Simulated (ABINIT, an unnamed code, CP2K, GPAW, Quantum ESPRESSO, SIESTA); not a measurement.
# One structure in several programs: a (111) slab of WC (cut from a parent of space group no. 187; 8 atoms in the cell)

Self-consistent single point.

```
CELL_PARAMETERS angstrom
      4.06927     0.00000     0.00000
      0.93552     3.96028     0.00000
      0.00000     0.00000    14.54020
ATOMIC_POSITIONS crystal
  W  0.41605 0.41605 0.38848
  W  0.81170 0.81170 0.47770
  W  0.20734 0.20734 0.56691
  W  0.60298 0.60298 0.65613
  C  0.88490 0.55157 0.34387
  C  0.28054 0.94721 0.43309
  C  0.67618 0.34285 0.52230
  C  0.07182 0.73849 0.61152
```

All programs got the same cell, k-point mesh and kind of occupations (in the unnamed code's words: kpoints.mp_grid.grid = 5 5 1; scf.occupations.method = fermi_dirac; scf.occupations.width = 0.05 eV); potentials, basis and cutoffs are each program's usual ones.

```
code                                                                                                                                model  largest force (eV/Å)       cutoff
----------------  -----------------------------------------------------------------------------------------------------------------------  --------------------  -----------
ABINIT                                                                                                        PBE, PAW (JTH v2.0 PBE PAW)                 2.868        42 Ry
Quantum ESPRESSO                                                          PBE, PseudoDojo standard norm-conserving (PBE) pseudopotentials                 2.888        85 Ry
CP2K                                                              PBE, GPW, DZVP-MOLOPT-SR-GTH basis, GTH-PBE potentials (GTH_POTENTIALS)                 3.047  grid 500 Ry
SIESTA            GGA PBE, numerical atomic orbitals DZP, PseudoDojo PBE standard norm-conserving potentials (rewritten from UPF to PSML)                 2.578  grid 400 Ry
unnamed                                                                                                                    PBE, PAW files                 2.901      default
GPAW                                                                                         PBE, GPAW PAW datasets PBE (gpaw-data 1.0.1)                 2.909       900 eV
```

Size of the force on each atom (eV/Å): Sizes of forces hide their directions.

| code | W1 | W2 | W3 | W4 | C5 | C6 | C7 | C8 |
|---|---|---|---|---|---|---|---|---|
| ABINIT | 1.969 | 0.911 | 0.664 | 2.868 | 2.134 | 1.129 | 1.056 | 0.798 |
| Quantum ESPRESSO | 1.973 | 0.922 | 0.653 | 2.888 | 2.172 | 1.142 | 1.043 | 0.788 |
| CP2K | 2.014 | 0.923 | 0.616 | 3.047 | 2.341 | 1.243 | 1.014 | 0.741 |
| SIESTA | 2.143 | 0.884 | 0.885 | 2.578 | 2.065 | 1.002 | 1.125 | 0.902 |
| unnamed code | 1.970 | 0.920 | 0.651 | 2.901 | 2.177 | 1.145 | 1.048 | 0.783 |
| GPAW | 1.959 | 0.911 | 0.647 | 2.909 | 2.163 | 1.134 | 1.051 | 0.785 |

The spread over the programs that give each value: largest force within 0.469 eV/Å.

The starting cell comes from a database of computed structures (which also holds hypothetical and non-ambient phases and stackings), without a prior relaxation at this level. The slab is cut from that crystal, and its faces are unrelaxed. Its lattice was rescaled in the plane by a random factor within 2.5 % of one. On the unnamed code's run: Spin-orbit coupling is off. Spin polarisation is off. The two faces of this cut differ, and no dipole correction was used. In the base run, forces exceed 1 eV/Å.

Task: Why do the programs differ, and what cannot be compared?

Result: Differences of this kind can come from the potentials, where these differ, and from what each basis and cutoff leave unconverged. The zero of total energies and Fermi levels follows the potentials and each program's conventions, so they are not compared here. CP2K and SIESTA use small atom-centred bases, whose incompleteness enters pressures, forces and empty levels differently from a plane-wave cutoff. In the force vectors, CP2K (by 0.184) and SIESTA (by 0.434) lie more than 0.08 eV/Å from the median of the plane-wave programs.

Left out of this page: FLEUR (stopped by limits of time or memory).

The unnamed code is a first-principles code.

Keys are those of the unnamed code.
